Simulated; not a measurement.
Computed with PBE (plane waves to 420 eV, PAW).

Host crystal: rock-salt ZrN, a metal or without a clear band gap (PBE).

Planar average of the electrostatic potential across the slab, in eV from the Fermi level, for La on the 1x1 (100) surface of rock-salt ZrN (cut with top plane N + Zr), one in a 2x2 cell, started at the site 'top N':

(z (Å), V (eV)): (5.20, 2.25); (5.49, 2.25); (5.78, 2.24); (6.07, 2.24); (6.36, 2.23); (6.64, 2.21); (6.93, 2.18); (7.22, 2.12); (7.51, 2.00); (7.80, 1.77); (8.09, 1.30); (8.38, 0.31); (8.67, -1.88); (8.96, -7.40); (9.24, -16.41); (9.53, -21.90); (9.82, -19.87); (10.11, -12.63); (10.40, -6.15); (10.69, -3.32); (10.98, -4.22); (11.27, -10.04); (11.56, -18.69); (11.84, -22.74); (12.13, -18.96); (12.42, -10.76); (12.71, -4.79); (13.00, -2.94); (13.29, -4.46); (13.58, -10.01); (13.87, -18.23); (14.16, -22.55); (14.44, -19.12); (14.73, -10.67); (15.02, -4.37); (15.31, -2.87); (15.60, -5.03); (15.89, -11.59); (16.18, -19.49); (16.47, -22.19); (16.76, -17.20); (17.04, -8.34); (17.33, -2.45); (17.62, -0.15); (17.91, 0.36); (18.20, -0.40); (18.49, -1.33); (18.78, -1.64); (19.07, -1.70); (19.36, -1.31); (19.64, -0.13); (19.93, 0.99); (20.22, 1.56); (20.51, 1.87); (20.80, 2.05); (21.09, 2.15); (21.38, 2.22); (21.67, 2.26); (21.96, 2.29); (22.24, 2.30); (22.53, 2.31); (22.82, 2.32); (23.11, 2.32)

Slab: 33 atoms, 7.0 Å thick at the start under the adsorbate (thin: gaps and levels are the slab's own); k 5x5x1, smearing 0.1 eV, dipole-corrected; 16 atoms held, the rest relaxed; held to the start's symmetry, so lower structures may exist; no spin, no spin-orbit, no U, no dispersion correction. At the end it is bonded to N + 4 Zr. In PBE it is, or lies within 0.03 eV of, the lowest of the starts that converged.

The vacuum level lies 2.33 eV above the Fermi level over the top face and 2.25 eV above it under the bottom face.
